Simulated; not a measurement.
Al on the 1x1 (0001) surface of hexagonal WC (cut with top plane W), one in a 2x1 cell, energies for each (14.8 Å²). Energies are against an atom of fcc Al, without zero-point or thermal terms; each row is named by its start.

Host crystal: hexagonal WC, a metal or without a clear band gap (PBE).

Method: PBE (plane waves to 420 eV, PAW).

Model: 15-atom slab, 8.4 Å thick at the start under the adsorbate (thin: gaps and levels are the slab's own), 6x12x1 mesh, Fermi-Dirac 0.1 eV, dipole correction, 6 atoms held, the rest relaxed; each run with such symmetry as its start has; no spin, no spin-orbit, no U, no dispersion correction.

A negative adsorption energy means that the adsorbate is more stable on the surface than in its reference. Starts that drift may end in the same place. Heights count from the host atoms within 0.3 Å of the top one.

| starting site | E_ads (eV) | height (Å) | nearest host atom (Å) | bonded to | Δ work function (eV) | lateral drift (Å) |
|---|---|---|---|---|---|---|
| top W | -0.41 | 2.22 | W 2.69 | 3 W | -0.73 | 2.1 |
| over C at depth 1.4 Å | -0.41 | 2.22 | W 2.69 | 3 W | -0.73 | 0.5 |
| hollow W-W-W | -0.41 | 2.22 | W 2.69 | 3 W | -0.73 | 1.2 |
| bridge W-W (span 2.9 Å) | -0.41 | 2.22 | W 2.69 | 3 W | -0.73 | 0.4 |
